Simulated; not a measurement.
Base system: AgBr in the rock salt structure (space group Fm-3m, No. 225).

```
AgBr
1.0
    0.00000     2.89239     2.89239
    2.89239     0.00000     2.89239
    2.89239     2.89239     0.00000
Br Ag
1 1
Direct
  0.00000   0.00000   0.00000
  0.50000   0.50000   0.50000
```

Cartesian axes are those of the cell as printed.

Method: r2SCAN (plane waves to 500 eV, PAW, scalar-relativistic without spin-orbit coupling).

For the base:

The band gap comes out as 1.29 eV.

One thing is altered: the cell is stretched by 1.28 % along y with no lateral relaxation, atoms relaxed at fixed cell.

Estimate the effect on the band gap.

The band gap shrinks by 0.04 eV, from 1.29 eV to 1.25 eV.

Estimate the effect on the stress.

The stress (xx, yy, zz, yz, xz, xy; compression positive) amounts to (-0.43, -0.78, -0.43, 0.00, 0.00, 0.00) GPa.

The cells carry an imposed strain or load. Stability against distortions was not tested.

The program is a code for electronic structure.
